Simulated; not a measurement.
Take Au in the fcc (Cu type) structure (space group Fm-3m, No. 225; a = 4.158 Å; relaxed with 0.1 eV smearing) as the base. Axes: x, y, z lie along the cube axes.

Computed with PBE (PAW, spin-orbit coupling left out).

Before the change:

The volume per atom comes out as 17.97 Å³.

Perturbation: biaxial strain −3.00 %, plane normal [001], relaxed out of plane (Cartesian); in-plane vectors clamped, the third vector and the atoms free.

**Question.** What happens to the volume per atom?

**Answer.** The volume per atom drops by 0.195 Å³ to 17.78 Å³.

No phonon test of stability was made.
